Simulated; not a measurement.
Band offsets of CdS less MgSe at a (001) junction, both in the zinc blende type (MgSe and CdS held in this type, which need not be the stable form) on the lattice of Ge, plain interfaces, from a 6/6 superlattice relaxed at PBE. Every level ran on that geometry; hybrids on coarser meshes.

Levels used, each named beside its values: PBE (plane waves to 420 eV, PAW); HSE06 (plane waves to 420 eV, PAW). Geometries and values that name no level are of the first. Spin–orbit coupling is left out; PBE gaps are too small against experiment. Its k-point mesh 6×6×1, Fermi–Dirac width 0.01 eV. HSE06 ran on meshes of its own (5×5×3, 4×4×1); its edges and gaps are taken over the mesh and over extra points off it, mostly where PBE has its edges.

```tsv
level	valence offset (eV)	conduction offset (eV)	alignment
PBE	+0.25	–	–
HSE06 edges, PBE line-up	(withheld)	(withheld)	–
HSE06	(withheld)	(withheld)	–
```

Problem. Some entries are withheld; supply them.

Solution. 
- HSE06 edges, PBE line-up, valence offset (eV): +0.26
- HSE06 edges, PBE line-up, conduction offset (eV): -1.24
- HSE06, valence offset (eV): +0.21
- HSE06, conduction offset (eV): -1.29

Against the last row, PBE's valence offset differs by +0.04 eV (PBE less that row).
